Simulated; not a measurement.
A user runs the unnamed code on ZnGeP2 (I-42d, 8 atoms in the cell) and asks whether the run is sound. The aim is a self-consistent single point with DFT, PBE, plane waves, default PAW files.

Cell that was meant: a = 6.6219 Å, b = 6.6219 Å, c = 6.6219 Å, α = 131.31°, β = 131.31°, γ = 71.33°.

Part of the input:

```yaml
crystal:
  lattice:
    - [-1.444654, 1.444654, 2.846973]
    - [1.444654, -1.444654, 2.846973]
    - [1.444654, 1.444654, -2.846973]
  atoms:
    - { symbol: Ge, position: [0.500000, 0.500000, 0.000000] }
    - { symbol: Ge, position: [0.250000, 0.750000, 0.500000] }
```

Output, abridged:

```
WARN dft: RAYON_NUM_THREADS=1 ignored (pool sized by the plan → 1); use --threads N
Pseudopotentials: kind: paw
   [... lines left out ...]
Symmetry: 8 space group operations
Space group: I-42d (ITA 122), of the structure as read, at distance tolerance 2.9e-5 Å
k-points: 56 of 512 (time reversal used)
Initial density: superposition of atomic densities (neutral atoms: chi_scale 0, normalization atom), corrected by the library's trained network
Initial wavefunctions: pseudopotential atomic-orbital guess
Eigensolver: davidson
Functional: x = pbe(κ = 0.804, μ = 0.2195149727645171), c = pbe(β = 0.06672455060314922)
SCF iter   1: F=—  HF=-17787.416843 eV  |F-HF|=—  |Δ(HF+E_count)|=         —  Δρ=1.62e0  dr2=3.15e2  ethr=1.77e-3  ⟨swp⟩=26.2  Hψ=30310  notcnv=0  defer=27
all-band conjugate gradients solve this SCF's bands
preconditioner: auto → LDOS
SCF iter   2: F=—  HF=-17687.770707 eV  |F-HF|=—  |Δ(HF+E_count)|=    9.96e1  Δρ=6.02e-1  dr2=5.02e1  ethr=1.77e-3  ⟨swp⟩=16.0  Hψ=25087  notcnv=0  defer=182
   [... lines left out ...]
SCF iter   8: F=—  HF=-17647.795378 eV  |F-HF|=—  |Δ(HF+E_count)|=   1.48e-4  Δρ=4.37e-4  dr2=3.49e-5  ethr=3.68e-7  ⟨swp⟩=5.2  Hψ=8438  notcnv=0  defer=74
SCF iter   9: F=—  HF=-17647.795362 eV  |F-HF|=—  |Δ(HF+E_count)|=   1.60e-5  Δρ=1.38e-4  dr2=3.49e-6  ethr=4.85e-8  ⟨swp⟩=4.7  Hψ=7342  notcnv=0  defer=74
SCF iter  10: F=-17647.795362 eV  HF=-17647.795362 eV  |F-HF|=3.48e-8  |Δ(HF+E_count)|=   5.51e-7  Δρ=1.48e-5  dr2=3.08e-8  ethr=1.39e-10  ⟨swp⟩=64.0  Hψ=61190  notcnv=0
SCF 1 converged in 10 iterations: F = -17647.795362 eV  dr2 = 3.08e-8
Free energy (F): -17647.795362 eV
Internal energy: -17647.760151 eV  (E = F + TS)
E sigma→0 (E₀):  -17647.777756 eV
Entropy (-TS):   -0.035211 eV (-4.401 meV/atom)
Fermi energy:    69.196106 eV
--- Forces (eV/Å), atoms counted from 1 ---
  atom   1  Ge    -0.00000000    -0.00000000     0.00000000
  atom   2  Ge    -0.00000000     0.00000000     0.00000000
  atom   3  Zn     0.00000000     0.00000000    -0.00000000
  atom   4  Zn     0.00000000    -0.00000000    -0.00000000
  atom   5  P    -36.12533806     0.00000000    -0.00000000
  atom   6  P      0.00000000    36.12533806     0.00000000
  atom   7  P     36.12533806     0.00000000     0.00000000
  atom   8  P      0.00000000   -36.12533806    -0.00000000
--- Stress (GPa, compression-positive) ---
     6586.545317      -0.000000      -0.000000
       -0.000000    6586.545317      -0.000000
        0.000000      -0.000000    6516.867666
  P = ⅓ Tr σ = 6563.3194 GPa (65633.194 kbar)
  The stress holds the Pulay correction. Without it, at fixed plane waves, as pw.x and ABINIT print it: P = 6546.9658 GPa
```

Can these results be used? Check the input.

The run is not sound. The fault is this: lattice multiplied by the bohr radius once too often. 1 bohr is 0.529 Å, so a mix-up scales every length by 1.89 or 0.529 and the volume by 6.75 or 0.148. To fix it, give the lengths in the unit that the key or card expects. The run converged in 10 iterations without an error; against the sound input the free energy rises by 75.6 eV/atom, the pressure goes from 2.30 to 6563 GPa, the largest force goes from 0.709 to 36.13 eV/Å and no clean gap remains on the mesh (levels overlap or are partly filled), against 1.42 eV before.

The sound input it was made from differs as follows (other fixes are possible):
```diff
-    - [-1.444654, 1.444654, 2.846973]
-    - [1.444654, -1.444654, 2.846973]
-    - [1.444654, 1.444654, -2.846973]
+    - [-2.730000, 2.730000, 5.380000]
+    - [2.730000, -2.730000, 5.380000]
+    - [2.730000, 2.730000, -5.380000]
```

With that input, the run converged in 7 iterations: free energy E − TS (on the zero of these files) -18252.4904 eV; gap on the k-point mesh 1.42 eV; pressure 2.30 GPa; largest force (vector length) 0.709 eV/Å (DFT, PBE, plane waves, default PAW files).

On the sound input: the starting cell comes from a database of published, mostly measured structures (it also holds non-ambient and calculated ones), without a prior relaxation at this level. The unnamed code's pressure includes its estimate of the finite-basis (Pulay) stress. The shifted mesh does not hold Γ, so a gap read on it misses any band edge there.
